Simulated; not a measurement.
Migration barriers: Te vacancy in rhombohedral GeTe, neutral cell

Consider Te vacancy in rhombohedral GeTe, neutral cell. These are PBE, PAW (plane waves to 420 eV) values and carry that method's errors.

Settings: 54 host sites, the relaxed PBE lattice, one k-point at (0.125, 0.250, 0.250), smearing 0.01 eV, spin-restricted, no image-charge correction. No zero-point or tunnelling terms. Spin-orbit coupling is left out. The charge state is imposed; whether it is stable for some Fermi level was not computed. Forms of the defect that were not tried may lie lower.

Barriers: single points on a 2×2×2 k-point mesh shifted by half a step along c at the bands' geometries (they differ from the bands' own by up to 0.16 eV, and are uncertain by about as much).

| Route | Start site over the lowest site run (eV) | Hop (Å) | Forward barrier (eV) | Backward barrier (eV) | Neighbours at the start | Neighbours at the saddle | Saddle order | Forward, on the band's own sampling (eV) |
|---|---|---|---|---|---|---|---|---|
| a nearby Te atom hops onto the vacant site (strongly reconstructed ends) | 0.00 | 4.39 | 1.69 | 1.69 | Ge at 2.85, Ge at 2.88, Ge at 2.91, Ge at 3.12, Ge at 3.18, Ge at 3.21 Å | Ge at 2.73, Ge at 2.77, Ge at 2.78, Ge at 3.49 Å | not checked | 1.54 |

Paths come from climbing-image nudged elastic band runs.   1 more band(s) gave no usable saddle point.
